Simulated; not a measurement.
ZnS, element substitutions

Consider ZnS in the wurtzite structure (space group P6_3mc, No. 186).

```
CELL_PARAMETERS angstrom
      3.78209     0.00000     0.00000
     -1.89105     3.27539     0.00000
      0.00000     0.00000     6.20782
ATOMIC_POSITIONS crystal
  Zn 0.66667 0.33333 0.99969
  Zn 0.33333 0.66667 0.49969
  S  0.66667 0.33333 0.62551
  S  0.33333 0.66667 0.12551
```

Each row replaces one element on all its sites; cell and atoms are relaxed.

Computed with PBEsol, PAW, 420 eV (no spin-orbit coupling).

| change | band gap | volume per atom | c/a ratio |
|---|---|---|---|
| base | 2.15 eV | 19.23 Å³ | 1.641 |
| Zn → Ge | 0.59 eV | 24.15 Å³ | 1.198 |
| S → Mo | zero | 19.16 Å³ | – |
| Zn → Sc | zero | 23.15 Å³ | 1.752 |
| Zn → Zr | zero | 20.90 Å³ | 2.301 |

No phonon test of stability was made. As relaxed here, GeS, ZnMo, ScS and ZrS are hypothetical phases, not in the database extracts checked. The final runs are not spin-polarised. GeS, ZnMo (to P6_3/mmc) and ZrS changed shape or symmetry markedly on relaxing and may have left the parent's structure type. ScS has a high density of states at the Fermi level and may be magnetic at this level. Gaps under 0.05 eV, about the width of the smearing, are given as zero. The zero or small gap of ZrS can change with the level of theory.
